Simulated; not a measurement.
Take Al in the fcc (Cu type) structure (space group Fm-3m, No. 225; a = 3.9839 Å; relaxed with 0.1 eV smearing) as the base. Axes: x, y, z lie along the cube axes.

Level of theory: LDA/PAW, scalar-relativistic without spin-orbit coupling.

Base values:

| Item | Value |
|---|---|
| Shortest interatomic distance | 2.817 Å |

The change: biaxial strain −2.50 %, plane normal [111], relaxed out of plane (Cartesian); in-plane vectors clamped, the third vector and the atoms free.

**Question.** Predict the new shortest interatomic distance, energy relative to the base and out-of-plane strain.

**Answer.** The shortest interatomic distance falls by 0.070 Å to 2.747 Å; the energy grows by 9.0 meV/atom; the out-of-plane strain is +2.37 %.

No phonon test of stability was made.
